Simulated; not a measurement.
## Solutes at Σ3 (112) [1-10] symmetric tilt in Al (fcc)

Method: PBE (plane waves to 420 eV, PAW).

One solute atom a bicrystal cell (high coverage: the cell is 2.86 Å long along the tilt axis, so the solutes form unbroken rows of neighbours, not isolated atoms), four sites within some 1.5 Å of a boundary against the site farthest from both (5 Å or so); the lowest of the four is given, negative where the solute is drawn in.

Scalar-relativistic, no spin-orbit coupling. Fe was started with a magnetic moment, which was not kept.

```
solute                      segregation energy (eV)
--------------------------  -----------------------
one Al atom replaced by Zn                   -0.086
one Al atom replaced by Mg                    -0.17
one Al atom replaced by Sc                    -0.63
one Al atom replaced by Cu                    -0.25
one Al atom replaced by Na               (withheld)
one Al atom replaced by Li               (withheld)
one Al atom replaced by Si                   -0.098
one Al atom replaced by Fe                    -0.39
one Al atom replaced by Ga                   -0.086
```

Problem. What belongs in the gaps?

Solution. 
- one Al atom replaced by Na, segregation energy (eV): -0.24
- one Al atom replaced by Li, segregation energy (eV): 0.030
